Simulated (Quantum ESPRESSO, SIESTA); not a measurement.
A SIESTA input for a self-consistent single point of NbAu₂ (P1, 3 atoms in the cell) (DFT, GGA PBEsol, numerical atomic orbitals DZP, PseudoDojo PBEsol standard norm-conserving potentials (rewritten from UPF to PSML)):

```
# files in the folder: Nb.psml Au.psml (PseudoDojo PBEsol standard)
SystemName  NbAu2
SystemLabel siesta

NumberOfAtoms                3
NumberOfSpecies              2
%block ChemicalSpeciesLabel
  1 41 Nb
  2 79 Au
%endblock ChemicalSpeciesLabel
LatticeConstant              1.0 Ang
%block LatticeVectors
     4.676470000    0.000000000    0.000000000
    -2.338235000    4.049942000    0.000000000
     0.000000000    0.000000000    2.743100000
%endblock LatticeVectors
AtomicCoordinatesFormat      Ang
%block AtomicCoordinatesAndAtomicSpecies
     0.004697514    0.067095389   -0.024325811  1
     2.353578498    1.300136680    1.350439102  2
    -0.020041012    2.682709930    1.416986708  2
%endblock AtomicCoordinatesAndAtomicSpecies

XC.functional                GGA
XC.authors                   PBEsol
PAO.BasisSize                DZP
PAO.EnergyShift              0.005 Ry
MeshCutoff                   400 Ry
%block kgrid.MonkhorstPack
    5   0   0  0.0
    0   5   0  0.0
    0   0   7  0.0
%endblock kgrid.MonkhorstPack
OccupationFunction           FD
ElectronicTemperature        1578.21 K

MaxSCFIterations             150
SCF.Mixer.Method             Broyden
SCF.Mixer.Weight             0.2
SCF.Mixer.History            6
SCF.DM.Tolerance             1.0E-04
Diag.ParallelOverK           true
WriteForces                  true
Charge.Mulliken              end
```

Problem. Write the same calculation as an input for Quantum ESPRESSO.

Solution. One input that does it (others would too):

```fortran
&CONTROL
    calculation = 'scf'
    outdir = './out'
    pseudo_dir = './'
    tprnfor = .true.
    tstress = .true.
/
&SYSTEM
    ibrav = 0
    nat = 3
    ntyp = 2
    ecutwfc = 40
    ecutrho = 320
    occupations = 'smearing'
    smearing = 'fd'
    degauss = 0.0099958
/
&ELECTRONS
    conv_thr = 1.0d-10
    mixing_beta = 0.4
/
ATOMIC_SPECIES
Nb    92.9064  nb_pbesol_v1.uspp.F.UPF
Au   196.9666  au_pbesol_v1.uspp.F.UPF
CELL_PARAMETERS {angstrom}
   4.67647000     0.00000000     0.00000000
  -2.33823500     4.04994200     0.00000000
   0.00000000     0.00000000     2.74310000
ATOMIC_POSITIONS {bohr}
Nb    0.00887702    0.12679191   -0.04596912
Au    4.44761877    2.45690225    2.55196005
Au   -0.03787202    5.06958704    2.67771680
K_POINTS {automatic}
5 5 7  0 0 0
```

Basis, cutoffs, solver keys and any potentials are the target program's own. This input uses DFT, PBEsol, plane waves, GBRV 1.5 ultrasoft (PBESOL) pseudopotentials.

The starting cell comes from a database of computed structures (which also holds hypothetical and non-ambient phases and stackings), without a prior relaxation at this level. Its atoms were displaced at random from the sites of space group no. 191.
